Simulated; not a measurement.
## TiSi2 under a change: Ti vacancy, symmetric start

Take a 12-atom supercell of TiSi2 (C49 phase, space group Cmcm, No. 63; conventional cell of the crystal a = 3.527 Å, b = 13.517 Å, c = 3.565 Å) at its relaxed geometry as the base. The supercell is not this conventional cell: its edges are 6.98, 5.01 and 5.01 Å.

Perturbation: a neutral Ti vacancy, symmetric start, atoms relaxed at fixed cell.

Calculations: r2SCAN (PAW, no spin-orbit coupling). k-mesh 5×7×7 (Γ-centred); smearing 0.05 eV (Fermi–Dirac).

- Pressure = -2.3 GPa (base 0.0 GPa)
- Energy gained by relaxation = 0.11 eV
- Largest displacement of a host atom from its site in the perfect cell = 0.15 Å

The cell is small, so the values are those of an ordered compound at a high defect concentration; dilute-limit values will differ. The defect started on the symmetric site and kept its symmetry, so it may sit on a saddle. All final runs are without spin polarisation. The defect cell is not spin-polarised.
